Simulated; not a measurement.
Worked example: self-consistent single point of OsO₂ (P4_2/mnm, 6 atoms in the cell) in the unnamed code.

Level of theory: PBEsol, default PAW files made with PBE (plane waves; the unnamed code).

```
OsO2
1.0
    4.33659     0.00000     0.00000
    0.00000     4.33659     0.00000
    0.00000     0.00000     2.79278
Os O
2 4
Direct
  0.00000   0.00000   0.00000
  0.50000   0.50000   0.50000
  0.30496   0.30496   0.00000
  0.80496   0.19504   0.50000
  0.19504   0.80496   0.50000
  0.69504   0.69504   0.00000
```

Reference input (self-consistent single point, DFT, PBEsol, plane waves, default PAW files made with PBE): basis.ecutwfc = 420 eV; kpoints.mp_grid.grid = 8 8 12; hamiltonian.xc = pbesol; hamiltonian.pseudopotentials = {kind: paw} (the program's default PAW files); scf.occupations.method = cold; scf.occupations.width = 0.05 eV. This run's input differs from it in these lines:

Unnamed-code input:
```diff
@@ -21,3 +21,3 @@
 scf:
-  occupations: { method: cold, width: 0.05 }
+  occupations: { method: cold, width: 0.3 }
 output:
```

Output (repeated stretches shortened):

```
SCF iter   1: F=—  HF=-24737.657566 eV  |F-HF|=—  |Δ(HF+E_count)|=         —  Δρ=2.26e-2  dr2=1.96e-1  ethr=1.77e-3  ⟨swp⟩=5.0  Hψ=13548  notcnv=0
all-band conjugate gradients solve this SCF's bands
preconditioner: auto → Kerker (q_TF=auto, 2.758 Å⁻¹)
SCF iter   2: F=—  HF=-24737.617019 eV  |F-HF|=—  |Δ(HF+E_count)|=   4.05e-2  S|Δr|=    0.00e0  Δρ=9.33e-3  dr2=3.79e-2  ethr=3.49e-4  ⟨swp⟩=1.0  Hψ=4410  notcnv=0
SCF iter   3: F=—  HF=-24737.607298 eV  |F-HF|=—  |Δ(HF+E_count)|=   9.72e-3  S|Δr|=    0.00e0  Δρ=1.62e-3  dr2=9.35e-4  ethr=6.77e-5  ⟨swp⟩=2.0  Hψ=5041  notcnv=0
SCF iter   4: F=—  HF=-24737.607149 eV  |F-HF|=—  |Δ(HF+E_count)|=   1.48e-4  S|Δr|=    0.00e0  Δρ=1.97e-4  dr2=9.64e-6  ethr=1.67e-6  ⟨swp⟩=2.1  Hψ=5472  notcnv=0
SCF iter   5: F=—  HF=-24737.606993 eV  |F-HF|=—  |Δ(HF+E_count)|=   1.57e-4  S|Δr|=    0.00e0  Δρ=5.09e-5  dr2=8.74e-7  ethr=1.72e-8  ⟨swp⟩=2.1  Hψ=5860  notcnv=0
SCF iter   6: F=-24737.606993 eV  HF=-24737.606993 eV  |F-HF|=4.15e-9  |Δ(HF+E_count)|=   4.52e-7  S|Δr|=    0.00e0  Δρ=1.13e-5  dr2=8.95e-8  ethr=1.79e-10  ⟨swp⟩=7.0  Hψ=14485  notcnv=0
SCF 1 converged in 6 iterations: F = -24737.606993 eV  dr2 = 8.95e-8
Stability not checked (fill_not_monotonic)
Free energy (F): -24737.606993 eV
Internal energy: -24737.582412 eV  (E = F + TS)
E sigma→0 (E₀):  -24737.598799 eV
Entropy (-TS):   -0.024582 eV (-4.097 meV/atom)
Fermi energy:    19.542373 eV
--- Forces (eV/Å), atoms counted from 1 ---
  atom   1  Os     0.00000000     0.00000000     0.00000000
  atom   2  Os    -0.00000000     0.00000000    -0.00000000
  atom   3  O     -2.34205572    -2.34205572     0.00000000
  atom   4  O     -2.34205572     2.34205572    -0.00000000
  atom   5  O      2.34205572    -2.34205572     0.00000000
  atom   6  O      2.34205572     2.34205572    -0.00000000
--- Stress (GPa, compression-positive) ---
       82.897752       0.000000       0.000000
        0.000000      82.897752       0.000000
        0.000000       0.000000     140.488250
  P = ⅓ Tr σ = 102.0946 GPa (1020.946 kbar)
  The stress holds the Pulay correction. Without it, at fixed plane waves, as pw.x and ABINIT print it: P = 101.1561 GPa
```

The run converged in 6 iterations. Against the reference run the free energy goes down by 2.2 meV/atom, the pressure stays near 102.09 GPa while the zz stress (positive for compression) goes from 141.99 to 140.49 GPa and the largest force goes from 3.289 to 3.312 eV/Å.

The starting cell was generated: these elements placed on a structure prototype, without a prior relaxation; it need not be a known phase or ordering of this composition. Its lattice was rescaled by a random factor within 2.5 % of one. Spin polarisation is off. With a pressure of about 102 GPa the cell is away from its equilibrium volume at this level. Forces in this geometry exceed 1 eV/Å. The unnamed code's pressure includes its estimate of the finite-basis (Pulay) stress. Without the estimate this run gives 101.16 GPa.
